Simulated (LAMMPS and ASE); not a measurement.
Interatomic potentials scored against PBE on 5 thermal frames of Mo (bcc), 54 atoms, from DFT MD at 1450 K and 0 GPa (started from the crystal; by its diffusion the run was solid).

Reference: DFT, PBE, plane waves, the unnamed code's default PAW set, run with the unnamed code at one k-point, whose own sampling error enters the misses (most for metals); rms force 1.20 eV/Å, static pressure 1.0 GPa, which carries the basis error of a finite cutoff. Potentials ran in LAMMPS and ASE. The MPtrj networks were trained on PBE and PBE+U, and their training set holds relaxations of crystals, many of these compositions among them. Potentials trained on another functional, or fitted to measurement, also carry the gap between that and the reference.

- SNAP Mo_Zuo_JPCA2020.snap: classical MD, LAMMPS pair style snap, file Mo_Zuo_JPCA2020.snap
- SevenNet-0: SevenNet-0, trained on MPtrj
- MoS.rebomos: classical MD, LAMMPS pair style rebomos, file MoS.rebomos (outside the ground it was made for)
- SevenNet-l3i5: SevenNet-l3i5, trained on MPtrj
- SNAP Mo_Chen_PRM2017.snap: classical MD, LAMMPS pair style snap, file Mo_Chen_PRM2017.snap
- SNAP Mo_Zuo_JPCA2020.quadratic.snap: classical MD, LAMMPS pair style snap, file Mo_Zuo_JPCA2020.quadratic.snap
- MEAM library.meam-Mo: classical MD, LAMMPS pair style meam, file library.meam (library.meam-Mo)
- CHGNet 0.3.0: CHGNet 0.3.0, trained on MPtrj (PBE and PBE+U)
- CHGNet r2SCAN: CHGNet transfer-learned on r2SCAN data
- MEAM MoCoNiVFeAlCr_2nn.meam: classical MD, LAMMPS pair style meam, file MoCoNiVFeAlCr_2nn.meam
- fitted Lennard-Jones: Lennard-Jones 12-6 pair potential, with sigma and epsilon fitted to these very forces

Task: Which of these can stand in for the reference forces here, and which do worse than predicting no force at all?

Result: Best of all: SNAP Mo_Zuo_JPCA2020.quadratic.snap, 18 % of the rms force. Best of those that run as cheap classical or fitted potentials: SNAP Mo_Zuo_JPCA2020.quadratic.snap, 18 %. Within 20 %: SNAP Mo_Zuo_JPCA2020.quadratic.snap. Worse than zero force: MEAM MoCoNiVFeAlCr_2nn.meam. All, as per cent of the rms force: SNAP Mo_Zuo_JPCA2020.quadratic.snap 18, SNAP Mo_Zuo_JPCA2020.snap 23, SNAP Mo_Chen_PRM2017.snap 28, SevenNet-l3i5 40, SevenNet-0 49, fitted Lennard-Jones 52, CHGNet 0.3.0 54, MoS.rebomos 62, MEAM library.meam-Mo 71, CHGNet r2SCAN 72, MEAM MoCoNiVFeAlCr_2nn.meam 113.

Caution: the potential MEAM library.meam-Mo is a first-neighbour MEAM set with a 4 Å cutoff, used here without a parameter file and away from the static properties it was fitted to.
